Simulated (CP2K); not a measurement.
# Sensitivity of a calculation on CaTi2O4 (Cmcm, 14 atoms in the cell) to its settings

```yaml
crystal:
  lattice:
    - [5.11001, 0.00000, 0.00000]
    - [-4.14774, 2.98471, 0.00000]
    - [0.00000, 0.00000, 9.97600]
  atoms:
    - { symbol: Ti, position: [0.12600, 0.87400, 0.93500] }
    - { symbol: Ti, position: [0.87400, 0.12600, 0.06500] }
    - { symbol: Ti, position: [0.12600, 0.87400, 0.56500] }
    - { symbol: Ti, position: [0.87400, 0.12600, 0.43500] }
    - { symbol: Ca, position: [0.38400, 0.61600, 0.75000] }
    - { symbol: Ca, position: [0.61600, 0.38400, 0.25000] }
    - { symbol: O, position: [0.50000, 0.50000, 0.00000] }
    - { symbol: O, position: [0.50000, 0.50000, 0.50000] }
    - { symbol: O, position: [0.06000, 0.94000, 0.75000] }
    - { symbol: O, position: [0.94000, 0.06000, 0.25000] }
    - { symbol: O, position: [0.23600, 0.76400, 0.10000] }
    - { symbol: O, position: [0.76400, 0.23600, 0.90000] }
    - { symbol: O, position: [0.23600, 0.76400, 0.40000] }
    - { symbol: O, position: [0.76400, 0.23600, 0.60000] }
```

Base run A: PBEsol, GPW, DZVP-MOLOPT-SR-GTH basis, GTH-PBE potentials (GTH_POTENTIALS) in CP2K 2026.2, self-consistent single point.

Its settings: CUTOFF = 600 Ry; REL_CUTOFF = 50 Ry; SMEAR/METHOD = FERMI_DIRAC; ELECTRONIC_TEMPERATURE = 1160.45 K; KPOINTS/SCHEME = MONKHORST-PACK 4 4 1; GAMMA_CENTERED = T; XC_FUNCTIONAL = PBE:PBESOL; Ti/BASIS_SET = DZVP-MOLOPT-SR-GTH; Ti/POTENTIAL = GTH-PBE-q12; Ca/BASIS_SET = DZVP-MOLOPT-SR-GTH; Ca/POTENTIAL = GTH-PBE-q10; O/BASIS_SET = DZVP-MOLOPT-SR-GTH; O/POTENTIAL = GTH-PBE-q6; METHOD = GPW; EPS_DEFAULT = 1e-10; NGRIDS = 5; SCF_GUESS = ATOMIC; EPS_SCF = 1e-06; MAX_SCF = 100; ADDED_MOS = 19.

The starting cell comes from a database of published, mostly measured structures (it also holds non-ambient and calculated ones), without a prior relaxation at this level. Spin polarisation is off, so a magnetic state, if there is one, cannot be reached. Values carry the incompleteness of an atom-centred basis. The potentials were made for another functional than the one used. In the base run, forces exceed 1 eV/Å. Without a gap this mesh is coarse (it stands for a supercell whose shortest vector is 10 Å).

ΔF is the free energy per atom less that of run A. 

Runs:
- B: ELECTRONIC_TEMPERATURE: 1160.45 K → 348.14 K; KPOINTS/SCHEME: MONKHORST-PACK 4 4 1 → MONKHORST-PACK 3 3 1; GAMMA_CENTERED: T → default
- C: KPOINTS/SCHEME: MONKHORST-PACK 4 4 1 → MONKHORST-PACK 3 3 1; GAMMA_CENTERED: T → default

```csv
run,ΔF (meV/atom),pressure (GPa),largest force (eV/Å),k-points
A,0.00,-2.30,1.127,10
B,14.1,-2.21,1.170,5
C,6.7,-2.06,1.133,5
```

Run C against A: The free energy goes up by 6.7 meV/atom, the pressure goes from -2.30 to -2.06 GPa and the largest force moves little (1.127 to 1.133 eV/Å).

Run B against A: The free energy rises by 14.1 meV/atom, the pressure stays near -2.21 GPa while the zz stress (positive for compression) goes from 1.44 to 2.39 GPa and the largest force goes from 1.127 to 1.170 eV/Å.
